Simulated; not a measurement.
Data:

```
CELL_PARAMETERS angstrom
     -2.80092     4.51664     2.75564
      2.80092    -4.51664     2.75564
      2.80092     4.51664    -2.75564
ATOMIC_POSITIONS crystal
  S  0.87623 0.78780 0.66403
  S  0.37623 0.71220 0.08843
  S  0.62377 0.28780 0.91157
  S  0.12377 0.21220 0.33597
  Si 0.75000 0.75000 0.00000
  Si 0.25000 0.25000 0.00000
```

No spin polarisation.

A single point on SiS2 with a change (pressure 0.9 GPa), its geometry relaxed with PBEsol.

Method: r2SCAN (plane waves to 500 eV, PAW, no SOC). Γ-centred 8×8×8 mesh, Fermi–Dirac width 0.05 eV.

Question: What is the computed gap character?

Answer: Indirect, Σ₀–Γ (20 % along) → a point near X, but not at X itself.

Question: The 0.9 GPa load was applied in the PBEsol relaxation. What pressure does r2SCAN give at that fixed geometry?

Answer: 0.81 GPa.

Question: What smallest direct gap does the calculation give?

Answer: 3.26 eV.

Question: Predict the band gap.

Answer: 3.03 eV.

Single points use the geometry relaxed with PBEsol. Load acts through the strain it causes; cell and atoms are relaxed under it. Stability against distortions was not tested. The cell was made from SiS$_{2}$ (space group Ibam, No. 72; made of chains) by this change: pressure 0.9 GPa.

The program is a quantum-chemistry and plane-wave code.
